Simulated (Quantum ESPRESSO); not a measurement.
Output of a Quantum ESPRESSO run (abridged):

```
     file Hf.pz-spn-kjpaw_psl.1.0.0.UPF: wavefunction(s)  5P renormalized
     file Ga.pz-dn-kjpaw_psl.1.0.0.UPF: wavefunction(s)  4S renormalized
     Message from routine setup:
     using ibrav=0 with symmetry is DISCOURAGED, use correct ibrav instead
     G-vector sticks info
     --------------------
     sticks:   dense  smooth     PW     G-vecs:    dense   smooth      PW
     Sum        2979    1989    613               115757    62959   10823

     bravais-lattice index     =            0
     lattice parameter (alat)  =      10.2363  a.u.
     unit-cell volume          =     795.7947 (a.u.)^3
     number of atoms/cell      =            6
     number of atomic types    =            2
     number of electrons       =        74.00
     number of Kohn-Sham states=           44
     kinetic-energy cutoff     =      70.0000  Ry
     charge density cutoff     =     420.0000  Ry
     scf convergence threshold =      1.0E-11
     mixing beta               =       0.7000
     number of iterations used =            8  plain     mixing
     Exchange-correlation= SLA  PZ   NOGX NOGC
                           (   1   1   0   0   0   0   0)

     crystal axes: (cart. coord. in units of alat)
               a(1) = (  -0.618292   0.618292   0.485212 )
               a(2) = (   0.618292  -0.618292   0.485212 )
               a(3) = (   0.618292   0.618292  -0.485212 )

     reciprocal axes: (cart. coord. in units 2 pi/alat)
               b(1) = (  0.000000  0.808680  1.030478 )
               b(2) = (  0.808680  0.000000  1.030478 )
               b(3) = (  0.808680  0.808680  0.000000 )

     ./Hf.pz-spn-kjpaw_psl.1.0.0.UPF
     Pseudo is Projector augmented-wave + core cor, Zval = 12.0
     Shape of augmentation charge: PSQ
     Using radial grid of 1271 points,  6 beta functions with:
     Q(r) pseudized with 0 coefficients

     ./Ga.pz-dn-kjpaw_psl.1.0.0.UPF
   [... lines left out ...]
         6        Ga     tau(   6) = (   0.0000000   0.0000000   0.7278178  )

   Crystallographic axes

     site n.     atom                  positions (cryst. coord.)
         1        Hf     tau(   1) = (  0.6535400  0.1535400  0.8070800  )
         2        Hf     tau(   2) = (  0.3464600  0.8464600  0.1929200  )
         3        Hf     tau(   3) = (  0.1535400  0.3464600  0.5000000  )
         4        Hf     tau(   4) = (  0.8464600  0.6535400  0.5000000  )
         5        Ga     tau(   5) = (  0.2500000  0.2500000  0.0000000  )
         6        Ga     tau(   6) = (  0.7500000  0.7500000  0.0000000  )

     number of k points=    13  Fermi-Dirac smearing, width (Ry)=  0.0073
                       cart. coord. in units 2pi/alat
        k(    1) = (   0.0000000   0.0000000   0.0000000), wk =   0.0312500
        k(    2) = (   0.2021699   0.2021699   0.0000000), wk =   0.1250000
        k(    3) = (  -0.4043398  -0.4043398   0.0000000), wk =   0.0625000
   [... 10 lines left out ...]

     Dense  grid:   115757 G-vectors     FFT dimensions: (  72,  72,  72)

     Smooth grid:    62959 G-vectors     FFT dimensions: (  60,  60,  60)

     Initial potential from superposition of free atoms

     starting charge      73.9893, renormalised to      74.0000
     Self-consistent Calculation

     iteration #  1     ecut=    70.00 Ry     beta= 0.70
     Davidson diagonalization with overlap

---- Real-time Memory Report at c_bands before calling an iterative solver
           420 MiB given to the printing process from OS
           162 MiB allocation reported by mallinfo(arena+hblkhd)
------------------
     ethr =  1.00E-02,  avg # of iterations =  2.2

     Threshold (ethr) on eigenvalues was too large:
     Diagonalizing with lowered threshold

     Davidson diagonalization with overlap

---- Real-time Memory Report at c_bands before calling an iterative solver
           512 MiB given to the printing process from OS
           192 MiB allocation reported by mallinfo(arena+hblkhd)
------------------
     ethr =  1.37E-04,  avg # of iterations =  8.3

     total energy              =   -3257.84273585 Ry
     estimated scf accuracy    <       0.14608373 Ry

     iteration #  2     ecut=    70.00 Ry     beta= 0.70
     Davidson diagonalization with overlap

   [... lines left out ...]
------------------
     ethr =  1.26E-05,  avg # of iterations =  6.6

     total energy              =   -3257.87969942 Ry
     estimated scf accuracy    <       0.02388375 Ry

   [... 20 blocks of this kind left out ...]

     iteration # 24     ecut=    70.00 Ry     beta= 0.70
     Davidson diagonalization with overlap

---- Real-time Memory Report at c_bands before calling an iterative solver
           533 MiB given to the printing process from OS
           213 MiB allocation reported by mallinfo(arena+hblkhd)
------------------
     ethr =  1.01E-12,  avg # of iterations =  1.1

     total energy              =   -3257.87996719 Ry
     estimated scf accuracy    <          4.7E-09 Ry

     iteration # 25     ecut=    70.00 Ry     beta= 0.70
     Davidson diagonalization with overlap

---- Real-time Memory Report at c_bands before calling an iterative solver
           533 MiB given to the printing process from OS
           213 MiB allocation reported by mallinfo(arena+hblkhd)
------------------
     ethr =  1.01E-12,  avg # of iterations =  5.0
     End of self-consistent calculation

          k = 0.0000 0.0000 0.0000 (  7889 PWs)   bands (ev):

   -48.0769 -48.0499 -48.0163 -48.0163 -16.9403 -16.9304 -16.7812 -16.7812
   -16.7460 -16.7460 -16.6881 -16.6696 -16.6670 -16.4117 -16.3673 -16.3673
    -0.9001  -0.7281  -0.7281  -0.5514  -0.5260  -0.5135  -0.4959  -0.4510
    -0.4510  -0.3525   4.2438   9.0460  10.3800  11.3218  11.3978  11.3978
    12.4535  12.4535  12.5744  12.8189  12.8775  12.8775  15.1127  15.6554
    15.8702  15.8901  15.8901  16.9474

     occupation numbers
     1.0000   1.0000   1.0000   1.0000   1.0000   1.0000   1.0000   1.0000
     1.0000   1.0000   1.0000   1.0000   1.0000   1.0000   1.0000   1.0000
     1.0000   1.0000   1.0000   1.0000   1.0000   1.0000   1.0000   1.0000
     1.0000   1.0000   1.0000   1.0000   1.0000   1.0000   1.0000   1.0000
     0.9999   0.9999   0.9998   0.9975   0.9956   0.9956   0.0000   0.0000
     0.0000   0.0000   0.0000   0.0000

          k = 0.2022 0.2022 0.0000 (  7858 PWs)   bands (ev):

   -48.0724 -48.0481 -48.0226 -48.0163 -16.9512 -16.8942 -16.8253 -16.7754
   -16.7539 -16.7469 -16.6930 -16.6483 -16.5893 -16.4299 -16.4260 -16.3684
    -0.8993  -0.7322  -0.7183  -0.5504  -0.5335  -0.5123  -0.4999  -0.4513
    -0.4490  -0.3493   4.6720   9.1650   9.2542  10.7129  11.4124  11.9897
    12.4390  12.5803  12.6169  12.6175  12.7605  13.1180  15.3986  15.4164
    15.4907  15.7641  15.8459  16.9259

     occupation numbers
     1.0000   1.0000   1.0000   1.0000   1.0000   1.0000   1.0000   1.0000
     1.0000   1.0000   1.0000   1.0000   1.0000   1.0000   1.0000   1.0000
     1.0000   1.0000   1.0000   1.0000   1.0000   1.0000   1.0000   1.0000
     1.0000   1.0000   1.0000   1.0000   1.0000   1.0000   1.0000   1.0000
     0.9999   0.9998   0.9997   0.9997   0.9986   0.9532   0.0000   0.0000
     0.0000   0.0000   0.0000   0.0000

   [... 11 blocks of this kind left out ...]

     the Fermi energy is    13.4194 ev

!    total energy              =   -3257.87996719 Ry
     estimated scf accuracy    <          4.6E-12 Ry
     smearing contrib. (-TS)   =      -0.01331951 Ry
   [... lines left out ...]
     ewald contribution        =    -509.27789417 Ry
     one-center paw contrib.   =   -2437.76238161 Ry
      -> PAW hartree energy AE =     501.51547443 Ry
      -> PAW hartree energy PS =    -497.17187171 Ry
      -> PAW xc energy AE      =   -2673.75503548 Ry
      -> PAW xc energy PS      =     231.64905115 Ry
      -> total E_H with PAW    =     185.00756647 Ry
      -> total E_XC with PAW   =   -2682.16865350 Ry

     convergence has been achieved in  25 iterations

     Forces acting on atoms (cartesian axes, Ry/au):

     atom    1 type  1   force =     0.00035868    0.00035868   -0.00000000
     atom    2 type  1   force =    -0.00035868   -0.00035868   -0.00000000
     atom    3 type  1   force =    -0.00035868    0.00035868    0.00000000
     atom    4 type  1   force =     0.00035868   -0.00035868    0.00000000
     atom    5 type  2   force =     0.00000000    0.00000000    0.00000000
     atom    6 type  2   force =     0.00000000    0.00000000    0.00000000

     Total force =     0.001014     Total SCF correction =     0.000003

          total   stress  (Ry/bohr**3)                   (kbar)     P=      -78.94
  -0.00053776  -0.00000000   0.00000000          -79.11       -0.00        0.00
  -0.00000000  -0.00053776  -0.00000000           -0.00      -79.11       -0.00
   0.00000000  -0.00000000  -0.00053437            0.00       -0.00      -78.61

   JOB DONE.
```

**Question.** Reconstruct the input of this run.

**Answer.** Other spellings and defaults could give the same log, and not every line can be read from it. The input that was run (DFT, LDA (PZ), plane waves, PSlibrary PAW (LDA) pseudopotentials):

```fortran
&control
  calculation = 'scf'
  prefix = 'Hf2Ga'
  outdir = './tmp'
  pseudo_dir = './'
  verbosity = 'high'
  tprnfor = .true.
  tstress = .true.
/
&system
  ibrav = 0
  nat = 6
  ntyp = 2
  ecutwfc = 70
  ecutrho = 420
  occupations = 'smearing'
  smearing = 'fd'
  degauss = 0.0073499
/
&electrons
  conv_thr = 1.0e-11
/
ATOMIC_SPECIES
Hf   178.4900  Hf.pz-spn-kjpaw_psl.1.0.0.UPF
Ga    69.7230  Ga.pz-dn-kjpaw_psl.1.0.0.UPF
ATOMIC_POSITIONS crystal
Hf    0.6535400000    0.1535400000    0.8070800000
Hf    0.3464600000    0.8464600000    0.1929200000
Hf    0.1535400000    0.3464600000    0.5000000000
Hf    0.8464600000    0.6535400000    0.5000000000
Ga    0.2500000000    0.2500000000    0.0000000000
Ga    0.7500000000    0.7500000000    0.0000000000
K_POINTS automatic
4 4 4  0 0 0
CELL_PARAMETERS bohr
  -6.3289894784     6.3289894784     4.9667501658
   6.3289894784    -6.3289894784     4.9667501658
   6.3289894784     6.3289894784    -4.9667501658
```

The starting cell comes from a database of computed structures (which also holds hypothetical and non-ambient phases and stackings), without a prior relaxation at this level. Its lattice was rescaled by up to half a per cent. With a pressure of about -8 GPa the cell is away from its equilibrium volume at this level.
